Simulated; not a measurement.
**Short convergence ladders for a (110) slab of Fe (cut from a parent of space group no. 229; 5 atoms in the cell)**

```xyz
5
Lattice="2.4780 0.0000 0.0000 -3.3040 2.3363 0.0000 0.0000 0.0000 22.0932" Properties=species:S:1:pos:R:3 pbc="T T T"
Fe     0.0000     1.7522     7.0000
Fe     1.6520     0.5841     9.0233
Fe     0.0000     1.7522    11.0466
Fe     1.6520     0.5841    13.0699
Fe     0.0000     1.7522    15.0932
```
Moments meant for the start (each program seeds them in its own way; μB, in the order of the atoms Fe Fe Fe Fe Fe): 4.0 4.0 4.0 4.0 4.0.

Base method: PBE (plane waves, PAW).

Base settings: basis.ecutwfc = 420 eV; kpoints.mp_grid.grid = 10 10 1; hamiltonian.xc = pbe; hamiltonian.pseudopotentials = {kind: paw} (the program's default PAW files); magnetization.spin_polarized = true; scf.occupations.method = gaussian; scf.occupations.width = 0.1 eV.

The count of work is k-points × plane waves × bands × iterations; it is no time. Core times come from one kind of shared machine, to one figure; runs under 30 s give none.

**The vacuum**

The mesh stays at the base's, so the ladder's end is converged at best in this setting alone.

Only quantities that move along the ladder and can be compared are tabulated.

These are the values that this program gave, and no reference: magnetic slabs can end in a higher state.

```tsv
vacuum between outermost atoms (Å)	free energy less the last step's (meV/atom)	largest difference of a force vector from the last step's (eV/Å)	net moment (μB/atom)	count of work / last	core time / last (rough)
3.0	-151.79	0.929	2.521	0.27	0.2
4.0	-42.55	0.311	2.444	0.32	–
5.0	-10.79	0.080	2.437	0.41	0.3
6.0	-2.84	0.019	2.437	0.31	–
7.0	-0.78	0.004	2.440	0.30	0.4
8.0	-0.23	0.001	2.441	0.32	–
10.0	-0.03	0.000	2.442	0.36	0.3
12.0	-0.01	0.000	2.443	0.41	0.3
14.0	-0.01	0.000	2.443	0.45	0.4
17.0	-0.01	0.000	2.443	0.51	–
20.0	0.00	0.000	2.443	0.57	0.4
25.0	0.00	0.000	2.443	0.67	0.4
30.0	0.00	0.000	2.443	1.0	1
```

Smallest vacuum between outermost atoms (Å) that holds the forces within 0.01 eV/Å of the last step, with all finer ones: 7.0, at 0.30 of the last step's count of work and about 0.4 of the last step's time; the step before is off by 0.019 eV/Å.

Smallest vacuum between outermost atoms (Å) that holds the net moment within 0.05 μB/atom of the last step, with all finer ones: 4.0, at 0.32 of the last step's count of work; the step before is off by 0.078 μB/atom.

Smallest vacuum between outermost atoms (Å) that holds the free energy within 2 meV/atom of the last step, with all finer ones: 7.0, at 0.30 of the last step's count of work and about 0.4 of the last step's time; the step before is off by 2.8 meV/atom.

**The plane-wave cutoff**

The mesh stays at the base's, so the ladder's end is converged at best in this setting alone.

Only quantities that move along the ladder and can be compared are tabulated.

The magnetic state is not the same in all runs (site moments differ, or a search went on to a lower state), so steps between rows are not convergence errors alone.

These are the values that this program gave, and no reference: magnetic slabs can end in a higher state.

| basis.ecutwfc | free energy less the last step's (meV/atom) | largest difference of a force vector from the last step's (eV/Å) | net moment (μB/atom) | count of work / last | core time / last (rough) |
|---|---|---|---|---|---|
| 210 eV | 11580.37 | 0.820 | 2.729 | 0.12 | – |
| 250 eV | 2852.25 | 0.563 | 2.611 | 0.16 | 0.2 |
| 295 eV | 472.39 | 0.164 | 2.441 | 0.20 | 0.2 |
| 355 eV | 24.81 | 0.005 | 2.445 | 0.28 | 0.3 |
| 420 eV | 3.79 | 0.001 | 2.443 | 0.33 | 0.3 |
| 505 eV | 1.38 | 0.001 | 2.443 | 0.41 | 0.4 |
| 630 eV | 0.39 | 0.000 | 2.443 | 0.60 | 0.3 |
| 840 eV | 0.00 | 0.000 | 2.443 | 1.0 | 1 |

Coarsest basis.ecutwfc that holds the forces within 0.02 eV/Å of the last step, with all finer ones: 355 eV, at 0.28 of the last step's count of work and about 0.3 of the last step's time; the step before is off by 0.16 eV/Å.

Coarsest basis.ecutwfc that holds the free energy within 1 meV/atom of the last step, with all finer ones: 630 eV, at about 0.3 of the last step's time; the step before is off by 1.4 meV/atom.

Coarsest basis.ecutwfc that holds the net moment within 0.05 μB/atom of the last step, with all finer ones: 295 eV, at 0.20 of the last step's count of work and about 0.2 of the last step's time; the step before is off by 0.17 μB/atom.

On the base run: the starting cell has typed, rounded lattice constants, without a prior relaxation at this level. The slab is cut from that crystal, and its faces are unrelaxed. Its lattice was rescaled by up to half a per cent. The magnetic order is the one reached from the typed start; others were not searched systematically.

Left out of this page: 1 run of the series with a known weakness of the program.

Keys are those of the program.
